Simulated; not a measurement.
The parent structure is Hf in the hcp (Mg type) structure (space group P6_3/mmc, No. 194; relaxed with 0.1 eV smearing).

```xyz
2
Lattice="3.2040 0.0000 0.0000 -1.6020 2.7747 0.0000 0.0000 0.0000 5.0726" Properties=species:S:1:pos:R:3 pbc="T T T"
Hf     1.6020     0.9249     3.8044
Hf     0.0000     1.8498     1.2681
```

Cartesian axes are those of the cell as printed.

Computed with PBE/PAW, no spin-orbit coupling.

For the base:

| Quantity | Value |
|---|---|
| Shortest interatomic distance | 3.139 Å |
| Band gap | zero |

Modification: a pure shear with ε_xz = ε_zx = 0.0200, atoms relaxed at fixed cell.

Problem. What happens to the energy relative to the base?

Solution. The energy rises by 5.6 meV/atom.

Problem. How does this affect the stress?

Solution. The stress (xx, yy, zz, yz, xz, xy; compression positive) amounts to (0.0, 0.0, 0.1, 0.0, -2.0, 0.0) GPa.

Problem. What happens to the shortest interatomic distance?

Solution. The shortest interatomic distance falls by 0.050 Å to 3.089 Å.

Problem. What does the calculation give for the band gap after the change?

Solution. The band gap stays zero.

The cells carry an imposed strain or load. Stability against distortions was not tested. All final runs are without spin polarisation.
